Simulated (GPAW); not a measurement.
A self-consistent single point of P (Cmce, 4 atoms in the cell) with GPAW.

Computed with PBEsol, GPAW PAW datasets PBEsol (made by gpaw-setup) (plane waves; GPAW).

```yaml
crystal:
  lattice:
    - [1.64758, -5.46449, 0.00000]
    - [1.64758, 5.46449, 0.00000]
    - [0.00000, 0.00000, 4.54319]
  atoms:
    - { symbol: P, position: [0.40414, 0.59586, 0.91118] }
    - { symbol: P, position: [0.59586, 0.40414, 0.08882] }
    - { symbol: P, position: [0.09586, 0.90414, 0.41118] }
    - { symbol: P, position: [0.90414, 0.09586, 0.58882] }
```

Reference input (self-consistent single point, DFT PBE, plane waves, GPAW PAW datasets PBE (gpaw-data 1.0.1)): mode = pw; ecut = 550 eV; xc = PBE; kpts = 8 8 6; mesh shift (steps) = 0 0 0; occupations.name = methfessel-paxton; occupations.width = 0.136 eV; occupations.order = 0; nbands = -6; convergence.forces = 0.001 eV/Å; convergence.bands = -4; symmetry.symmorphic = false. This run's input differs from it in these lines:

```diff
@@ -15,7 +15,7 @@
 calc = GPAW(mode=PW(550),
-            xc='PBE',
+            xc='PBEsol',
             kpts={'size': (8, 8, 6), 'gamma': True},
             occupations={'name': 'methfessel-paxton', 'width': 0.136, 'order': 0},
-            nbands=-6,
-            convergence={'forces': 0.001, 'bands': -4},
+            nbands=-10,
+            convergence={'forces': 0.001},
             symmetry={'symmorphic': False, 'tolerance': 0.0005},
```

Its files differ too (potentials: GPAW PAW datasets PBEsol (made by gpaw-setup)).

The program printed (abridged):

```
     iter     time        total  log10-change:
                         energy   eigst   dens  force
iter:   1 --:--:--   -22.916237
iter:   2 --:--:--   -22.962135   -1.51  -1.00
iter:   3 --:--:--   -22.846113   -2.56  -1.02
iter:   4 --:--:--   -22.829719   -2.60  -1.31
iter:   5 --:--:--   -22.821972   -3.11  -1.86
iter:   6 --:--:--   -22.820950c  -4.60  -2.30
iter:   7 --:--:--   -22.820448c  -3.95  -2.42
iter:   8 --:--:--   -22.820296c  -4.52  -2.73
iter:   9 --:--:--   -22.820118c  -5.03  -2.81
iter:  10 --:--:--   -22.820109c  -6.17  -3.40
iter:  11 --:--:--   -22.820109c  -7.38  -3.71
iter:  12 --:--:--   -22.820109c  -7.94c -3.73
iter:  13 --:--:--   -22.820109c  -7.57c -3.81
iter:  14 --:--:--   -22.820109c  -8.50c -3.94
iter:  15 --:--:--   -22.820109c  -8.09c -3.98
iter:  16 --:--:--   -22.820109c  -8.69c -4.13c
iter:  17 --:--:--   -22.820108c  -7.62c -4.20c -2.05
iter:  18 --:--:--   -22.820108c  -9.52c -4.79c -3.10c
Converged after 18 iterations.

Dipole moment: (0.000000, 0.000000, -0.000000) |e|*Ang

Energy contributions relative to reference atoms: (reference = -37147.566971)

Kinetic:        +23.339965
Potential:      -22.487820
External:        +0.000000
XC:             -23.577489
Entropy (-ST):   -0.000583
Local:           -0.094473
SIC:             +0.000000
--------------------------
Free energy:    -22.820400
Extrapolated:   -22.820108

Showing only first 2 kpts
 Kpt  Band  Eigenvalues  Occupancy
  0     8      3.26732    2.00000
  0     9      4.63602    2.00000
  0    10      6.35560    0.00000
  0    11      6.76153    0.00000

  1     8      3.73543    2.00000
  1     9      3.86150    2.00000
  1    10      6.79271    0.00000
  1    11      7.44223    0.00000

Fermi level: 5.89427

Gap: 0.007 eV
Transition (v -> c):
   [... lines left out ...]
Energy (eV): -22.820108

Forces in eV/Ang:
  0 P     0.00000    0.14851    0.30698
  1 P     0.00000   -0.14851   -0.30698
  2 P     0.00000   -0.14851    0.30698
  3 P     0.00000    0.14851   -0.30698

Stress tensor:
     0.004185     0.000000     0.000000
     0.000000     0.000380    -0.000000
     0.000000    -0.000000     0.000834
Stress (GPa, Voigt): [ 0.6705  0.0609  0.1336 -0.      0.      0.    ]
```

The run converged in 18 iterations. GPAW prints stress with tension positive. Against the reference run the pressure goes from 2.32 to -0.29 GPa and the largest force goes from 0.384 to 0.341 eV/Å.

The starting cell comes from a database of computed structures (which also holds hypothetical and non-ambient phases and stackings), without a prior relaxation at this level. Its lattice was rescaled by a random factor within 2.5 % of one. The log's line on a gap gives a spacing of levels on this mesh, which the program prints for metals too.

Cost on one core of a shared machine: roughly 70 s.
